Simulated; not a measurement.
Electronic density of states of amorphous In$_{24}$O$_{37}$Ca, density 6.40 g/cm³, on a 2×2×2 Γ-centred mesh with a Gaussian width of 0.1 eV; energies count from the Fermi level, whose place inside the gap is arbitrary. Cell and mesh are small, so fine structure isn't converged. Calculation: PBE, scalar-relativistic without spin-orbit coupling (plane waves to 420 eV, PAW). Sampling: a 2×2×2 Γ-centred mesh; Fermi-Dirac width 0.02 eV; no spin polarisation. At PBE the levels at the filled edge of the gap are localised (band-tail or defect states), and the nearest spread-out levels lie 0.7 eV apart at the zone centre. That spacing is a value of this cell. The lowest empty band disperses strongly and the mesh samples it at few points, so the empty stretch of the curve above that band's bottom, which lies at the zone centre, is an artefact of the mesh and not a gap.

A CHGNet melt-quench gave the starting glass, which DFT then relaxed. O atoms were pushed apart under 1.9 Å during the dynamics, to hinder bonds among them. The hot cell started wider than the set density and was brought back towards it in steps. It is the lowest in DFT energy of 2 quenches. It is a model cell: composition and starting density were chosen by hand, and all elements were melted together. No dispersion term was used. Its density started from a set value of 6.40 and ended at 6.40 g/cm³. The simulated quench (nominally 330 K/ps over its main leg) is rapid and tends to freeze in more defects than a deposited or slowly cooled glass has. Values belong to this one cell and scatter from quench to quench. The volume was held where the preparation left it and the shape relaxed, at a PBE pressure of 0.6 GPa. Stress components on the final sampling reach 0.7 GPa.

(E - EF (eV), states/(eV atom)): (-12.00, 0.75); (-11.90, 0.76); (-11.80, 0.59); (-11.70, 0.41); (-11.60, 0.23); (-11.50, 0.08); (-11.40, 0.01); (-11.30, 0.00); (-11.20, 0.00); (-11.10, 0.00); (-11.00, 0.00); (-10.90, 0.00); (-10.80, 0.00); (-10.70, 0.00); (-10.60, 0.00); (-10.50, 0.00); (-10.40, 0.00); (-10.30, 0.00); (-10.20, 0.00); (-10.10, 0.00); (-10.00, 0.00); (-9.90, 0.00); (-9.80, 0.00); (-9.70, 0.00); (-9.60, 0.00); (-9.50, 0.00); (-9.40, 0.00); (-9.30, 0.00); (-9.20, 0.00); (-9.10, 0.00); (-9.00, 0.00); (-8.90, 0.00); (-8.80, 0.00); (-8.70, 0.00); (-8.60, 0.00); (-8.50, 0.00); (-8.40, 0.00); (-8.30, 0.00); (-8.20, 0.00); (-8.10, 0.00); (-8.00, 0.00); (-7.90, 0.00); (-7.80, 0.00); (-7.70, 0.00); (-7.60, 0.00); (-7.50, 0.00); (-7.40, 0.00); (-7.30, 0.00); (-7.20, 0.00); (-7.10, 0.00); (-7.00, 0.00); (-6.90, 0.00); (-6.80, 0.00); (-6.70, 0.00); (-6.60, 0.00); (-6.50, 0.00); (-6.40, 0.00); (-6.30, 0.00); (-6.20, 0.00); (-6.10, 0.00); (-6.00, 0.04); (-5.90, 0.20); (-5.80, 0.35); (-5.70, 0.44); (-5.60, 0.46); (-5.50, 0.45); (-5.40, 0.45); (-5.30, 0.48); (-5.20, 0.47); (-5.10, 0.46); (-5.00, 0.47); (-4.90, 0.45); (-4.80, 0.43); (-4.70, 0.38); (-4.60, 0.39); (-4.50, 0.36); (-4.40, 0.25); (-4.30, 0.23); (-4.20, 0.29); (-4.10, 0.34); (-4.00, 0.39); (-3.90, 0.48); (-3.80, 0.52); (-3.70, 0.53); (-3.60, 0.60); (-3.50, 0.64); (-3.40, 0.65); (-3.30, 0.62); (-3.20, 0.64); (-3.10, 0.62); (-3.00, 0.63); (-2.90, 0.69); (-2.80, 0.71); (-2.70, 0.69); (-2.60, 0.65); (-2.50, 0.69); (-2.40, 0.77); (-2.30, 0.79); (-2.20, 0.80); (-2.10, 0.84); (-2.00, 0.77); (-1.90, 0.82); (-1.80, 0.85); (-1.70, 0.88); (-1.60, 0.92); (-1.50, 0.94); (-1.40, 0.93); (-1.30, 0.93); (-1.20, 0.99); (-1.10, 1.03); (-1.00, 1.03); (-0.90, 1.07); (-0.80, 1.07); (-0.70, 0.96); (-0.60, 0.76); (-0.50, 0.60); (-0.40, 0.43); (-0.30, 0.22); (-0.20, 0.18); (-0.10, 0.09); (0.00, 0.01); (0.10, 0.02); (0.20, 0.02); (0.30, 0.00); (0.40, 0.00); (0.50, 0.00); (0.60, 0.00); (0.70, 0.00); (0.80, 0.00); (0.90, 0.00); (1.00, 0.00); (1.10, 0.00); (1.20, 0.01); (1.30, 0.04); (1.40, 0.06); (1.50, 0.05); (1.60, 0.05); (1.70, 0.02); (1.80, 0.01); (1.90, 0.05); (2.00, 0.06); (2.10, 0.07); (2.20, 0.10); (2.30, 0.10); (2.40, 0.08); (2.50, 0.07); (2.60, 0.07); (2.70, 0.06); (2.80, 0.03); (2.90, 0.05); (3.00, 0.07); (3.10, 0.10); (3.20, 0.13); (3.30, 0.18); (3.40, 0.19); (3.50, 0.18); (3.60, 0.16); (3.70, 0.22); (3.80, 0.27); (3.90, 0.25); (4.00, 0.24); (4.10, 0.17); (4.20, 0.24); (4.30, 0.32); (4.40, 0.33); (4.50, 0.32); (4.60, 0.36); (4.70, 0.42); (4.80, 0.40); (4.90, 0.38); (5.00, 0.35); (5.10, 0.29); (5.20, 0.26); (5.30, 0.26); (5.40, 0.26); (5.50, 0.26); (5.60, 0.21); (5.70, 0.18); (5.80, 0.22); (5.90, 0.27); (6.00, 0.33); (6.10, 0.32); (6.20, 0.33); (6.30, 0.40); (6.40, 0.33); (6.50, 0.28); (6.60, 0.33); (6.70, 0.34); (6.80, 0.38); (6.90, 0.32); (7.00, 0.29); (7.10, 0.31); (7.20, 0.34); (7.30, 0.34); (7.40, 0.30)

The level gap on this mesh is 0.31 eV; the broadening fills part of it in the curve.
